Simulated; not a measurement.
**MoSi2: response to strain**

Base system: MoSi2 (space group I4/mmm, No. 139; a = 3.2169 Å, c = 7.8748 Å; relaxed with 0.1 eV smearing). Axes: x, y, z lie along a, b, c of the conventional cell.

Strains are applied to the cell and any free atomic positions relax; under biaxial strain the out-of-plane vector relaxes too; under stress the whole cell relaxes.

Computed with PBE, no spin-orbit coupling, earlier PAW set.

Notes on the quantities. energy relative to the base: free energy F; pressure: mean of the normal stresses, compression positive.

```csv
variant,energy relative to the base,pressure,shortest interatomic distance
base,0 meV/atom,0.0 GPa,2.598 Å
"biaxial strain +0.99 %, plane normal [001], relaxed out of plane",+3.8 meV/atom,-3.0 GPa,2.586 Å
"biaxial strain +1.48 %, plane normal [001], relaxed out of plane",+8.4 meV/atom,___,2.581 Å
"biaxial strain +1.53 %, plane normal [001], relaxed out of plane",+9.0 meV/atom,-4.5 GPa,2.580 Å
isotropic strain −4.70 %,+0.204 eV/atom,___,2.501 Å
isotropic strain −0.81 %,___,5.3 GPa,2.582 Å
uniaxial strain ε_xx = −1.64 %,+4.6 meV/atom,3.4 GPa,2.601 Å
tensor shear ε_yz = −1.29 %,+5.5 meV/atom,0.1 GPa,2.598 Å
tensor shear ε_yz = +0.98 %,+3.1 meV/atom,0.1 GPa,2.598 Å
"uniaxial stress, 1 GPa tension along z",+0.1 meV/atom,–,2.603 Å
```

Problem. What belongs in the blanks?

Solution. 
- biaxial strain +1.48 %, plane normal [001], relaxed out of plane, pressure: -4.4 GPa
- isotropic strain −4.70 %, pressure: 40.8 GPa
- isotropic strain −0.81 %, energy relative to the base: +5.3 meV/atom

Stability under load was not tested beyond the relaxation. All final runs are without spin polarisation.
